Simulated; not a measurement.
The (10-12) surface of trigonal Se in its 1x1 cell, outermost plane spacing 0.33 Å in the ideal cut (in the relaxation 2 Se–Se bonds formed)

Calculation: PBE with D3(BJ) dispersion (plane waves to 420 eV, PAW).

Set-up: 17 atoms, 10.7 Å thick at the start; mesh 6x3x1; 0.025 eV smearing; dipole correction on; all atoms relaxed; symmetry of the start imposed; no spin, no spin-orbit, no U.

| Quantity | Value |
|---|---|
| surface energy (mean of both faces) | 0.45 J/m² |
| surface energy before relaxation | 0.86 J/m² |
| ionisation potential (bulk valence edge below the top vacuum level) | 5.01 eV |
| electron affinity (the ionisation potential less the bulk band gap) | 4.54 eV |
| gap of the slab on its k-mesh | 0.81 eV |
| highest filled level below the top vacuum level | 5.15 eV |
| energy released by relaxation | 1.84 eV |
| cost | roughly 15 core-minutes |
